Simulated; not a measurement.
Start from Cs2AgBiBr6 (space group Fm-3m, No. 225).

```
CELL_PARAMETERS angstrom
      0.00000     5.59369     5.59369
      5.59369     0.00000     5.59369
      5.59369     5.59369     0.00000
ATOMIC_POSITIONS crystal
  Bi 0.00000 0.00000 0.00000
  Ag 0.50000 0.50000 0.50000
  Cs 0.25000 0.25000 0.25000
  Cs 0.75000 0.75000 0.75000
  Br 0.25391 0.74609 0.25391
  Br 0.25391 0.74609 0.74609
  Br 0.74609 0.25391 0.74609
  Br 0.74609 0.25391 0.25391
  Br 0.25391 0.25391 0.74609
  Br 0.74609 0.74609 0.25391
```

Cartesian axes are those of the cell as printed.

Level of theory: PBEsol/PAW, no spin-orbit coupling.

One thing is altered: the cell is scaled by 0.9925 in all directions, atoms relaxed at fixed cell.

Question: Predict the stress tensor and what it implies for the stiffness.

Answer: Stress of the strained cell less that of the base (GPa, compression positive):
```
   0.64    0.00    0.00
   0.00    0.64    0.00
   0.00    0.00    0.64
```

Then B = −ΔP/(ΔV/V₀) with ΔV/V₀ = -0.0223 gives secant stiffness values (nonlinear terms included at this strain): B ≈ 29 GPa.

No phonon test of stability was made.
